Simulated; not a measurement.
Starting structure for Y on the 1x1 (0001) surface of hexagonal WC (cut with top plane W), one in a 3x3 cell, started at the site 'hollow W-W-W'.

Host crystal: hexagonal WC, a metal or without a clear band gap (PBE).

```
CELL_PARAMETERS angstrom
      8.76617     0.00000     0.00000
     -4.38308     7.59172     0.00000
      0.00000     0.00000    28.00000
ATOMIC_POSITIONS crystal
  W  0.00000 0.00000 0.34912
  W  0.00000 0.33333 0.34912
  W  0.00000 0.66667 0.34912
  W  0.33333 0.00000 0.34912
  W  0.33333 0.33333 0.34912
  W  0.33333 0.66667 0.34912
  W  0.66667 0.00000 0.34912
  W  0.66667 0.33333 0.34912
  W  0.66667 0.66667 0.34912
  C  0.22222 0.11111 0.39763
  C  0.22222 0.44444 0.39763
  C  0.22222 0.77778 0.39763
  C  0.55556 0.11111 0.39763
  C  0.55556 0.44444 0.39763
  C  0.55556 0.77778 0.39763
  C  0.88889 0.11111 0.39763
  C  0.88889 0.44444 0.39763
  C  0.88889 0.77778 0.39763
  W  0.00000 0.00000 0.44911
  W  0.00000 0.33333 0.44911
  W  0.00000 0.66667 0.44911
  W  0.33333 0.00000 0.44911
  W  0.33333 0.33333 0.44911
  W  0.33333 0.66667 0.44911
  W  0.66667 0.00000 0.44911
  W  0.66667 0.33333 0.44911
  W  0.66667 0.66667 0.44911
  C  0.22222 0.11111 0.50000
  C  0.22222 0.44444 0.50000
  C  0.22222 0.77778 0.50000
  C  0.55556 0.11111 0.50000
  C  0.55556 0.44444 0.50000
  C  0.55556 0.77778 0.50000
  C  0.88889 0.11111 0.50000
  C  0.88889 0.44444 0.50000
  C  0.88889 0.77778 0.50000
  W  0.00000 0.00000 0.55089
  W  0.00000 0.33333 0.55089
  W  0.00000 0.66667 0.55089
  W  0.33333 0.00000 0.55089
  W  0.33333 0.33333 0.55089
  W  0.33333 0.66667 0.55089
  W  0.66667 0.00000 0.55089
  W  0.66667 0.33333 0.55089
  W  0.66667 0.66667 0.55089
  C  0.22222 0.11111 0.60237
  C  0.22222 0.44444 0.60237
  C  0.22222 0.77778 0.60237
  C  0.55556 0.11111 0.60237
  C  0.55556 0.44444 0.60237
  C  0.55556 0.77778 0.60237
  C  0.88889 0.11111 0.60237
  C  0.88889 0.44444 0.60237
  C  0.88889 0.77778 0.60237
  W  0.00000 0.00000 0.65088
  W  0.00000 0.33333 0.65088
  W  0.00000 0.66667 0.65088
  W  0.33333 0.00000 0.65088
  W  0.33333 0.33333 0.65088
  W  0.33333 0.66667 0.65088
  W  0.66667 0.00000 0.65088
  W  0.66667 0.33333 0.65088
  W  0.66667 0.66667 0.65088
  Y  0.11111 0.22222 0.76517
```

Computed with PBE (plane waves to 420 eV, PAW).

Set-up: 64 atoms, 8.4 Å thick at the start under the adsorbate (thin: gaps and levels are the slab's own); mesh 4x4x1; 0.1 eV smearing; dipole correction on; 27 atoms held, the rest relaxed; symmetry of the start imposed; no spin, no spin-orbit, no U, no dispersion correction. Held atoms (counted from 1): 1, 2, 3, 4, 5, 6, 7, 8, 9, 10, 11, 12, 13, 14, 15, 16, 17, 18, 19, 20, 21, 22, 23, 24, 25, 26, 27.

Which atoms move most when this structure relaxes, how far, and what energy is gained?

the energy falls by 1.68 eV. At the end it is bonded to 3 W. In PBE it is, or lies within 0.03 eV of, the lowest of the starts that converged. Moves over a fifth of the largest (Å, atoms counted from 1):

| atom | Δx | Δy | Δz |
|---|---|---|---|
| Y64 | 0.00 | 0.00 | -0.86 |

Path of the relaxation:

```tsv
step	E − E_final (eV)	largest force component (eV/Å)
1	1.678	2.435
2	1.132	2.539
4	0.276	1.469
5	0.096	1.012
6	0.021	0.601
7	0.018	0.447
9	0.001	0.044
10	0.000	0.003
```
